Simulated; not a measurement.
**Element substitutions in SnSe2**

Take SnSe$_{2}$ in the CdI2 type structure (space group P-3m1, No. 164; a = 3.840 Å, c = 6.004 Å; layered, stacked along the Cartesian z axis) as the base.

Each row replaces one element on all its sites; cell and atoms are relaxed.

Levels (PAW, earlier PAW set): PBE-D3(BJ) (420 eV, without spin-orbit coupling); PBEsol-D3(BJ) (420 eV, scalar-relativistic without spin-orbit coupling).

The base cell above is that of PBE-D3(BJ); each level relaxes its own structures.

```json
[
 {"case": "Se → As", "lattice parameter a, PBE-D3(BJ)": "3.956 Å", "lattice parameter a, PBEsol-D3(BJ)": "3.900 Å"},
 {"case": "Sn → Te", "lattice parameter a, PBE-D3(BJ)": "3.946 Å", "lattice parameter a, PBEsol-D3(BJ)": "3.886 Å"},
 {"case": "Sn → Hg", "lattice parameter a, PBE-D3(BJ)": "4.015 Å", "lattice parameter a, PBEsol-D3(BJ)": "3.953 Å"}
]
```

PBE-D3(BJ) lies above PBEsol-D3(BJ) in every row, by 0.056 Å to 0.062 Å. They put the cases in the same order.

Whether these cells are dynamically stable was not tested. As relaxed here, SnAs2, TeSe2 and HgSe2 are hypothetical phases, not in the database extracts checked. All final runs are without spin polarisation. SnAs2 and HgSe2 changed shape or symmetry markedly on relaxing and may have left the parent's structure type.
